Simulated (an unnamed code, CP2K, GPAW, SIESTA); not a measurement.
**Y (P1, 4 atoms in the cell) computed with different codes at matched settings**

Self-consistent single point.

```
Y
1.0
    3.62122     0.00000     0.00000
   -1.81061     3.13607     0.00000
    0.00000     0.00000    11.65131
Y
4
Direct
  0.00247   0.98578   0.00691
  0.01651   0.01023   0.50118
  0.32926   0.65056   0.23634
  0.65177   0.35342   0.75557
```

Shared settings, as the unnamed code writes them: kpoints.mp_grid.grid = 6 6 2; scf.occupations.method = fermi_dirac; scf.occupations.width = 0.1 eV. Potentials and cutoffs stand in the table.

```tsv
code	model	pressure (GPa)	largest force (eV/Å)	cutoff
SIESTA	LDA PW92, numerical atomic orbitals DZP, PseudoDojo LDA standard norm-conserving potentials (rewritten from UPF to PSML)	-4.21	0.670	grid 350 Ry
GPAW	LDA (Perdew-Wang 92), GPAW PAW datasets LDA (gpaw-data 1.0.1)	-4.09	0.631	600 eV
unnamed code	LDA (PW92), PAW files made with PBE	-4.03	0.633	default
CP2K	LDA (Pade form), GPW, DZVP-MOLOPT-SR-GTH basis, GTH-PADE potentials (GTH_POTENTIALS)	-4.03	0.661	grid 500 Ry
```

Size of the force on each atom (eV/Å): Sizes of forces hide their directions.

```csv
code,Y1,Y2,Y3,Y4
SIESTA,0.469,0.103,0.670,0.196
GPAW,0.444,0.101,0.631,0.177
unnamed code,0.446,0.101,0.633,0.177
CP2K,0.466,0.109,0.661,0.179
```

The spread over the programs that give each value: pressure within 0.18 GPa; largest force within 0.039 eV/Å.

SIESTA and CP2K use small atom-centred bases, whose incompleteness enters pressures, forces and empty levels differently from a plane-wave cutoff. The unnamed code's pressure is given at a fixed set of plane waves, as the other plane-wave codes print theirs.

The starting cell was generated: these elements placed on a structure prototype, without a prior relaxation; it need not be a known phase or ordering of this composition. Its atoms were displaced at random from the sites of space group no. 194.

Keys are those of the unnamed code.
